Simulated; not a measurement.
A self-consistent single point of Sr2CrO4 (I4/mmm, 7 atoms in the cell) with the unnamed code.

Method: PBEsol, default PAW files made with PBE (plane waves; the unnamed code).

The change in words: lattice scaled by 0.97. Reference geometry:
```
CELL_PARAMETERS angstrom
     -1.91190     1.91190     6.69811
      1.91190    -1.91190     6.69811
      1.91190     1.91190    -6.69811
ATOMIC_POSITIONS crystal
  Cr 0.00000 0.00000 0.00000
  Sr 0.36075 0.36075 0.00000
  Sr 0.63925 0.63925 0.00000
  O  0.50000 0.00000 0.50000
  O  0.00000 0.50000 0.50000
  O  0.18240 0.18240 0.00000
  O  0.81760 0.81760 0.00000
```
Moments meant for the start (each program seeds them in its own way; μB, in the order of the atoms Cr Sr Sr O O O O): 3.0 0.0 0.0 0.0 0.0 0.0 0.0.

Reference input (self-consistent single point, DFT, PBEsol, plane waves, default PAW files made with PBE): basis.ecutwfc = 420 eV; kpoints.mp_grid.grid = 8 8 8; hamiltonian.xc = pbesol; hamiltonian.pseudopotentials = {kind: paw} (the program's default PAW files); magnetization.spin_polarized = true; scf.occupations.method = methfessel_paxton; scf.occupations.width = 0.2 eV. This run's input differs from it in these lines:

```diff
@@ -3,5 +3,5 @@
   lattice:
-    - [-1.911905, 1.911905, 6.698113]
-    - [1.911905, -1.911905, 6.698113]
-    - [1.911905, 1.911905, -6.698113]
+    - [-1.854548, 1.854548, 6.497170]
+    - [1.854548, -1.854548, 6.497170]
+    - [1.854548, 1.854548, -6.497170]
   atoms:
```

Log, with long lists cut:

```
SCF iter   1: F=—  HF=-12586.991522 eV  |F-HF|=—  |Δ(HF+E_count)|=         —  Δρ=8.71e-2 (↑8.71e-2 ↓3.39e-2)  dr2=1.21e1  dr2_m=1.61e0  M=1.268 μB ∫|m|=1.453 μB  β_m=0.30  ethr=3.10e-3  ⟨swp⟩=8.3  Hψ=22469  notcnv=0
Mixer restart at iter 1: flushing history
all-band conjugate gradients solve this SCF's bands
preconditioner: auto → Kerker (q_TF=auto, 2.539 Å⁻¹)
spin=Collinear: Kerker preconditioning applied to the charge; magnetization (m = ρ↑ − ρ↓) channel mixes plain (no charge-response kernel on spin).
   [... lines left out ...]
SCF iter  17: F=—  HF=-12583.587993 eV  |F-HF|=—  |Δ(HF+E_count)|=   1.09e-7  S|Δr|=    0.00e0  Δρ=1.26e-5 (↑5.42e-6 ↓1.26e-5)  dr2=1.14e-7  dr2_m=5.85e-8  M=1.956 μB ∫|m|=2.152 μB  β_m=0.86  ethr=1.72e-10  ⟨swp⟩=13.3  Hψ=21627  notcnv=0
SCF iter  18: F=-12583.587993 eV  HF=-12583.587993 eV  |F-HF|=2.85e-8  |Δ(HF+E_count)|=   2.39e-8  S|Δr|=    0.00e0  Δρ=3.57e-6 (↑3.57e-6 ↓2.63e-6)  dr2=3.00e-8  dr2_m=2.32e-9  M=1.956 μB ∫|m|=2.153 μB  ethr=1.72e-10  ⟨swp⟩=2.5  Hψ=14252  notcnv=0
SCF 1 converged in 18 iterations: F = -12583.587993 eV  dr2 = 3.00e-8
Stability not checked (fill_not_monotonic)
Magnetization: 1.9559 μB (29.9780 up, 28.0220 down)
Absolute magnetization: 2.1647 μB (∫|ρ↑−ρ↓|, with the PAW one-centre terms)
Spin contamination: 0.0523 ħ² per cell (⟨S²⟩ above its minimum at these occupations)
Per-site moments (μB) at R_I (Å): [(1.5147953529952287, 0.7650010500000001), (-0.0018833912254864417, 0.9559854723375002), (-0.001883391225486452, 0.9559854723374999), (0.010141520490619053, 0.7650010500000001), (0.010141520490619886, [...]
Free energy (F): -12583.587993 eV
Internal energy: -12583.580282 eV  (E = F + TS)
   [... lines left out ...]
Fermi energy:    10.089293 eV
   [... lines left out ...]
  atom   7  O     -0.00000000    -0.00000000     3.32319731
--- Stress (GPa, compression-positive) ---
        1.948585       0.000000       0.000000
        0.000000       1.948585      -0.000000
       -0.000000       0.000000      -7.450060
  P = ⅓ Tr σ = -1.1843 GPa (-11.843 kbar)
  The stress holds the Pulay correction. Without it, at fixed plane waves, as pw.x and ABINIT print it: P = -1.7887 GPa
```

The run converged in 18 iterations. Against the reference run the free energy goes down by 52.6 meV/atom, the pressure goes from -11.60 to -1.18 GPa, the largest force goes from 2.926 to 3.323 eV/Å and the size of the net moment stays at 0.28 μB/atom.

The starting cell was generated: these elements placed on a structure prototype, without a prior relaxation; it need not be a known phase or ordering of this composition. For this run, on top of that: lattice scaled by 0.97. With one magnetic atom in the cell only a parallel order is possible. Forces in this geometry exceed 1 eV/Å. The unnamed code's pressure includes its estimate of the finite-basis (Pulay) stress. Without the estimate this run gives -1.79 GPa.

Cost on one core of a shared machine: roughly 30 s.

Keys are those of the unnamed code.
